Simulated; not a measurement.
Base system: Ag in the fcc (Cu type) structure (space group Fm-3m, No. 225; a = 4.104 Å).

All numbers come from r2SCAN, PAW, 500 eV (no spin-orbit coupling).

Before the change:

Largest site moment: 0.00 μB
Magnetic state: not spin-polarised
Band gap: zero
Volume per atom: 17.28 Å³

One thing is altered: every Ag is replaced by Co, then cell and atoms are relaxed.

Q: How does this affect the largest site moment?

A: The largest site moment goes from zero to 1.95 μB.

Q: What happens to the magnetic state?

A: The magnetic state becomes ferromagnetic (base: not spin-polarised).

Q: Estimate the effect on the band gap.

A: The band gap is still zero.

Q: What does the calculation give for the volume per atom after the change?

A: The volume per atom decreases by 6.44 Å³ (17.28 Å³ → 10.84 Å³).

Other magnetic orders, which the real material may have, were not ruled out. Whether these cells are dynamically stable was not tested. This is not the structure that Co has at room temperature and ambient pressure.
